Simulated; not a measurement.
**By hand: surface energy of the Al(111) slab, the mean of its two faces**

Subject: the surface energy of the Al(111) slab, the mean of its two faces. Reaction: 16 Al (fcc) → cell A.

A: a slab of Al (fcc, Fm-3m) cut along (111), 16 atoms, hexagonal cell of 2.86 Å (7.1 Å²), symmetry P-3m1 within 0.02 Å, 35.0 Å thick under 16 Å of vacuum, in-plane vectors held at the crystal's; planes from bottom to top: Al × 16; all atoms within 0.5 Å of the crystal's sites, in a cell too small to show a reconstruction; spin state with PBE: run without spin.

Setting: static, neutral cells (PAW) whose structures rest at the PBE level. The program runs with its PAW set soft_1. Other levels take these structures. The lattices are those relaxed with PBE, so at other levels the solids can be strained. A dispersion term (D3(BJ), or D4 for r2SCAN) was computed beside these levels and is taken off wherever the name lacks it. Space groups of crystals are read within 0.01 Å.

Total energies of the cells in eV, at zero smearing width. They compare only within one column; the weights balance every element.

```
cell             atoms  weight       r2SCAN
---------------  -----  ------  -----------
A: Al(111) slab     16      +1  -8645.69062
Al (fcc)             1     −16   -540.40512
```

r2SCAN: (-8645.69062) − 16 × (-540.40512) = 0.7913 eV; dividing by 2 × 7.069 Å² and converting at 16.022 J/m² per eV/Å² gives 0.90 J/m².
